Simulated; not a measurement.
The parent structure is K$_{3}$Sb (space group P6_3/mmc, No. 194; a = 6.015 Å, c = 10.677 Å). Axes: x lies along a and z along c of the hexagonal cell.

Computed with Kohn–Sham DFT with the PBEsol functional, run with PAW and 420 eV plane waves, no spin-orbit coupling.

The change: every lattice vector is shortened by 3.00 %, atoms relaxed at fixed cell.

Task: Predict the stress tensor and what it implies for the stiffness.

Result: Stress of the strained cell less that of the base (GPa, compression positive):
```
   1.49    0.00    0.00
   0.00    1.49    0.00
   0.00    0.00    1.33
```

Then B = −ΔP/(ΔV/V₀) with ΔV/V₀ = -0.0873 gives secant stiffness values (nonlinear terms included at this strain): B (at held cell shape, above the free-shape value) ≈ 16 GPa.

As a check, the harmonic strain energy −½ V₀ Δσ:ε is 17 meV/atom; the computed energy rise is 15 meV/atom.

No phonon test of stability was made.
